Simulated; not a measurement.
**TiO2, response to strain**

The parent structure is TiO$_{2}$ in the anatase structure (space group I4_1/amd, No. 141; a = 3.7988 Å, c = 9.7007 Å).

Strains are applied to the cell and any free atomic positions relax.

Computed with PBE (PAW, no SOC).

Candidates:
(a) isotropic strain −1.80 %
(b) isotropic strain −3.00 %
(c) isotropic strain −0.60 %
(d) isotropic strain −1.20 %

Notes on the quantities. energy relative to the base: free energy F.

### Question
Order them by energy relative to the base, lowest first.

### Answer
(c) isotropic strain −0.60 % (+2.3 meV/atom), (d) isotropic strain −1.20 % (+9.3 meV/atom), (a) isotropic strain −1.80 % (+21 meV/atom), (b) isotropic strain −3.00 % (+62 meV/atom)

Stability against distortions was not tested. The final runs are not spin-polarised.
